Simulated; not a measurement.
# Defect calculation: H interstitial started at a bond centre in beta Si3N4

These are PBE, PAW (plane waves to 420 eV) values and carry that method's errors. Cell: 84 sites, 1×1×3; final energies on a 2×2×2 shifted mesh. Site at the start: bond centre of Si(1,4-fold) and N(3,3-fold), 1.75 Å. Finite-size correction: monopole term and site-potential alignment. Dielectric constants: PBE linear response of the host. Host gap at this level: 4.25 eV. Finite-size and sampling errors can reach tenths of an eV here. PBE underestimates the host's gap, which shifts levels and can delocalise carriers. Spin–orbit coupling is left out. Each state is the lowest found from its start.

Formation energies E_f are given with the Fermi level at the valence-band maximum. Chemical conditions: N-rich (Δμ(H) = -0.34 eV, bounded by NH3 molecule; only phases computed here count, gases as isolated molecules at 0 K). Reference phases: H: H2 molecule in a box.

The name describes the start; the neighbours show where the added atom ended.

```tsv
charge	moment (μB)	largest move off a lattice site (Å)	neighbours of the added atom at the end (Å)	image correction with alignment (eV)	E_f, N-rich (eV)
+1	not spin-polarised	0.23	N 1.04, Si 2.19, Si 2.24, Si 2.24, N 2.48, N 2.48	0.25	0.10
0†	1.0	0.34	N 1.04, Si 2.17, Si 2.24, Si 2.35, N 2.36, N 2.48	0.00	3.95
−1	not spin-polarised	0.75	N 1.03, N 1.99, Si 2.19, Si 2.23, Si 2.35	0.12	7.22
```

† Not settled in this cell, so no level is given: charge 0: carriers not clearly localised.

Not the lowest form: the same atoms on another site or from another start ended lower, by 0.31 eV at charge +1; by 1.10 eV at charge 0; by 2.64 eV at charge −1. The formation energies above are those of this configuration alone.

Flagged in the runs: a host whose relaxation on this sampling wasn't shown to rest.
